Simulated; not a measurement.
System: CsCl-type LiBr (model structure). Method: PBE (PAW).

Settings: plane-wave cutoff 500 eV, 10×10×10 k mesh, gaussian smearing 0.02 eV, scalar-relativistic PAW data made under PBE.

Cell (relaxed at this level):

Space group Pm-3m (No. 221); a = 3.523 Å, b = 3.523 Å, c = 3.523 Å, α = 90.00°, β = 90.00°, γ = 90.00°

```csv
atom,site,symmetry,x,y,z
Li,1a,m-3m,0.0000,0.0000,0.0000
Br,1b,m-3m,0.5000,0.5000,0.5000
```

Task: What does this level give for the band gap?

Result: 
* **band gap**: 3.06 eV (on the SCF k mesh)

Note: the relaxation could raise the start's symmetry but not lower it, so the cell can be a saddle point.

Spin–orbit coupling is not included.

Computed values are for the static lattice.

A model structure was made by putting elements into a prototype or built by hand; it is no filed structure, need not be a known phase, and can be a saddle point held by its symmetry.
